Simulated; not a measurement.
Consider Ir in the fcc (Cu type) structure (space group Fm-3m, No. 225; a = 3.8713 Å; relaxed with 0.1 eV smearing). Axes: x, y, z lie along the cube axes.

Method: plane-wave PAW DFT at the PBE level (unnamed code 420 eV), no spin-orbit coupling, earlier PAW set.

It is then changed as follows: uniaxial strain ε_xx = −1.88 %, all other strain components held at zero, atoms relaxed at fixed cell.

Question: Predict the stress tensor and what it implies for the stiffness.

Answer: Stress of the strained cell less that of the base (GPa, compression positive):
```
   11.6     0.0     0.0
    0.0     4.7     0.0
    0.0     0.0     4.7
```

Then −Δσ_ii/ε with ε = -0.0188 gives secant stiffness values (nonlinear terms included at this strain): C11 ≈ 620 GPa, C12 ≈ 248 GPa and C13 ≈ 248 GPa.

As a check, the harmonic strain energy −½ V₀ Δσ:ε is 9.9 meV/atom; the computed energy rise is 9.7 meV/atom.

Stability against distortions was not tested. The final runs are not spin-polarised.
